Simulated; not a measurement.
The structure below was relaxed with PBE (PAW, no spin-orbit coupling).

```xyz
2
Lattice="0.0000 2.4708 2.4708 2.4708 0.0000 2.4708 2.4708 2.4708 0.0000" Properties=species:S:1:pos:R:3 pbc="T T T"
B      3.7062     3.7062     3.7062
Ga     0.0000     0.0000     0.0000
```

### Question
Find the space group and the Wyckoff positions.

### Answer
Space group F-43m (No. 216); a = b = c = 4.942 Å, α = β = γ = 90.00°. The table uses an equivalent setting with the axes turned by 90° about z; in the axes given above, B sits on 4d (0.75, 0.75, 0.75).

```tsv
atom	site	symmetry	x	y	z
B	4c	-43m	0.2500	0.2500	0.2500
Ga	4a	-43m	0.0000	0.0000	0.0000
```

### Question
Describe the coordination.

### Answer
The crystal has 8 atoms in its conventional cell. Conventional cell: a = b = c = 4.942 Å, α = β = γ = 90.00°. B sees 4 Ga at 2.140 Å (tetrahedral). Ga sees 4 B at 2.140 Å (tetrahedral). (Neighbours: up to the widest gap in distance over summed covalent radii, below 1.35, at either atom; cation-cation and far metal-metal contacts left out.)

Swap products start from the parent's structure and symmetry; they can be hypothetical, and stability was not tested.
